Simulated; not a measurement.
# Response to strain in Cu3N

Take Cu3N (space group Pm-3m, No. 221) as the base.

```
CELL_PARAMETERS angstrom
      3.82686     0.00000     0.00000
      0.00000     3.82686     0.00000
      0.00000     0.00000     3.82686
ATOMIC_POSITIONS crystal
  Cu 0.50000 0.00000 0.00000
  Cu 0.00000 0.50000 0.00000
  Cu 0.00000 0.00000 0.50000
  N  0.00000 0.00000 0.00000
```

Cartesian axes are those of the cell as printed.

Strains are applied to the cell and any free atomic positions relax.

Level of theory: PBE, no spin-orbit coupling.

Candidates:
(a) uniaxial strain ε_zz = +1.20 %
(b) uniaxial strain ε_zz = +3.00 %
(c) uniaxial strain ε_zz = +1.80 %
(d) uniaxial strain ε_zz = +0.60 %

Notes on the quantities. energy relative to the base: free energy F.

### Question
Order them by energy relative to the base, highest first.

### Answer
(b) uniaxial strain ε_zz = +3.00 % (+8.4 meV/atom), (c) uniaxial strain ε_zz = +1.80 % (+3.2 meV/atom), (a) uniaxial strain ε_zz = +1.20 % (+1.4 meV/atom), (d) uniaxial strain ε_zz = +0.60 % (+0.4 meV/atom)

Whether these cells are dynamically stable was not tested. All final runs are without spin polarisation.
